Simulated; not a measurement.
This concerns the formation energy of MgSe (wurtzite, P6₃mc) from the elements. Reaction: Se (P3₁21) + Mg (hcp) → MgSe (wurtzite). Negative: the products are lower in energy. The value is per atom of the solid.

MgSe (wurtzite, P6₃mc), 4 atoms in the cell; this is a cell whose start was taken from, or built on, an entry of a structure database, and that this text hasn't matched to a measured one, k-point mesh 12×12×6 on the run's own vectors.
```xyz
4
Lattice="4.1995 0.0000 0.0000 -2.0997 3.6368 0.0000 0.0000 0.0000 6.7727" Properties=species:S:1:pos:R:3 pbc="T T T"
Mg     2.0997     1.2123     3.3734
Mg     0.0000     2.4246     6.7597
Se     2.0997     1.2123     5.9391
Se     0.0000     2.4246     2.5527
```

Se (P3₁21), 3 atoms in the cell, k-point mesh 12×12×8 on the run's own vectors. Conventional cell: a = b = 4.0658 Å, c = 5.1300 Å, α = β = 90.00°, γ = 120.00°.

Mg (hcp, P6₃/mmc), 2 atoms in the cell, k-point mesh 24×24×12 on the run's own vectors. Conventional cell: a = b = 3.137 Å, c = 5.101 Å, α = β = 90.00°, γ = 120.00°.

Plane-wave PAW calculations with the program, its PAW set soft_1, cutoff 500 eV. The structures are at rest with PBE+D3(BJ); other levels are single points on them. Neutral cells; Fermi-Dirac smearing of at most 0.10 eV in the solids, energies taken to zero width. The lattices are those relaxed with PBE+D3(BJ), so at other levels the solids can be strained. A dispersion term (D3(BJ), or D4 for r2SCAN) was computed beside these levels and is taken off wherever the name lacks it. Space groups of crystals are read within 0.01 Å. No zero-point or thermal terms.

### Question
Predict the value from r2SCAN.

### Answer
-1.49 eV/atom, for Se (P3₁21) + Mg (hcp) → MgSe (wurtzite).
